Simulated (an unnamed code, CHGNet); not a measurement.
# Fluorite AuAl₂: enthalpy of formation by level of theory

No measured value is used here.

| level (code) | value (eV/atom) |
|---|---|
| CHGNet 0.3.0 (CHGNet) | -0.470 |
| CHGNet-r²SCAN (CHGNet) | … |
| LDA (unnamed code) | … |
| PBE (unnamed code) | -0.434 |
| PBEsol (unnamed code) | … |
| PBE-D3(BJ) (unnamed code) | -0.386 |
| PBE-D4 (unnamed code) | -0.385 |
| rVV10 (unnamed code) | -0.377 |
| r²SCAN (unnamed code) | -0.483 |
| HSE06 (unnamed code) | -0.459 |
| PBE0 (unnamed code) | -0.464 |

Problem. Complete the blanks.

Solution. 
- CHGNet-r²SCAN (CHGNet), value (eV/atom): -0.507
- LDA (unnamed code), value (eV/atom): -0.498
- PBEsol (unnamed code), value (eV/atom): -0.450

Density-functional levels without +SOC have no spin–orbit coupling, which shifts binding energies of heavy elements. CHGNet 0.3.0: its training energies hold corrections fitted to measured formation enthalpies, but these apply to compounds with anions, such as oxides, and not to intermetallics like AuAl₂. HSE06: hybrids on metals are sensitive to the k mesh and can open a false gap. Each level is taken at its own relaxed cell. The unnamed code's density-functional and Hartree–Fock values are scalar-relativistic unless marked +SOC, with PAW data made under PBE.

Machine-learned potentials (CHGNet 0.3.0, CHGNet-r²SCAN) are trained on DFT data, which may include these solids.
